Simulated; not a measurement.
Ti on the 1x1 (111) surface of fcc Pd, one in a 2x2 cell, energies for each (26.9 Å²). Energies are against an atom of hcp Ti, without zero-point or thermal terms; each row is named by its start. No converged result for: 2 more starts.

The numbers are results of PBE (plane waves to 420 eV, PAW), not measurements.

Model: 17-atom slab, 6.8 Å thick at the start under the adsorbate (thin: gaps and levels are the slab's own), 6x6x1 mesh, Fermi-Dirac 0.1 eV, dipole correction, 8 atoms held, the rest relaxed; each run with such symmetry as its start has; spin-polarised, no spin-orbit, no U, no dispersion correction.

A negative adsorption energy means that the adsorbate is more stable on the surface than in its reference. Starts that drift may end in the same place. Heights count from the host atoms within 0.3 Å of the top one. In the run from the top site, symmetry holds Ti directly over a Pd atom that is pushed into the surface; the other six of its 7 counted neighbours are 3.09 Å away, so they are loose contacts rather than full bonds.

```csv
starting site,E_ads (eV),height (Å),nearest host atom (Å),bonded to,Δ work function (eV),lateral drift (Å),moment (μB)
top Pd,0.57,1.33,Pd 2.08,7 Pd,-2.11,0.0,0.2
bridge Pd-Pd (span 2.8 Å),-0.68,1.51,Pd 2.27,3 Pd,-2.46,0.8,0.0
```
